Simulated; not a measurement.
## Na: element substitutions

Consider Na in the bcc (W type) structure (space group Im-3m, No. 229).

```yaml
crystal:
  lattice:
    - [-2.08537, 2.08537, 2.08537]
    - [2.08537, -2.08537, 2.08537]
    - [2.08537, 2.08537, -2.08537]
  atoms:
    - { symbol: Na, position: [0.00000, 0.00000, 0.00000] }
```

Each row replaces one element on all its sites; cell and atoms are relaxed.

Levels (PAW): PBEsol (420 eV, scalar-relativistic without spin-orbit coupling); r2SCAN (500 eV, scalar-relativistic without spin-orbit coupling).

Pressures by level, all at the geometries relaxed with PBEsol:

```
case      PBEsol   r2SCAN
-------  -------  -------
base     0.0 GPa  0.3 GPa
Na → Mg  0.0 GPa  0.1 GPa
Na → Rb  0.0 GPa  0.3 GPa
Na → Li  0.0 GPa  0.5 GPa
```

Single points use the geometry relaxed with PBEsol. Their cutoffs differ, which shifts pressures a little. Whether these cells are dynamically stable was not tested. For Mg in this form, whether it has been made was not checked. All final runs are without spin polarisation. This is not the structure that Mg has at room temperature and ambient pressure.
